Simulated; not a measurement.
Structures of equal composition on the (111) surface of fcc Pt: a pseudomorphic layer of Ir in the host's stacking; a pseudomorphic layer of Ir in the other hollow. The slabs share one bottom face, and each structure is named by its start. These are constructed structures in small cells; real faces may alloy, dewet or reconstruct in larger ones, and not all known structures of the face are among them. Slabs of six Pt planes (about 11 Å) under the Ir layer, Fermi-Dirac smearing of 0.1 eV. Bottom of the slabs: a bare face, its two planes held. Relaxed from the named starts with such symmetry as they have, on meshes of like density; energies extrapolated to zero smearing; no spin-orbit coupling, no U. Spin-polarised runs, if any, are marked in brackets, and their order is one that fits the cell; the others ran without spin.

Method: PBE (plane waves to 420 eV, PAW).

Order them by energy per 1x1 cell (lowest first) at the level PBE.

a pseudomorphic layer of Ir in the host's stacking (0.000 eV), a pseudomorphic layer of Ir in the other hollow (0.102 eV)
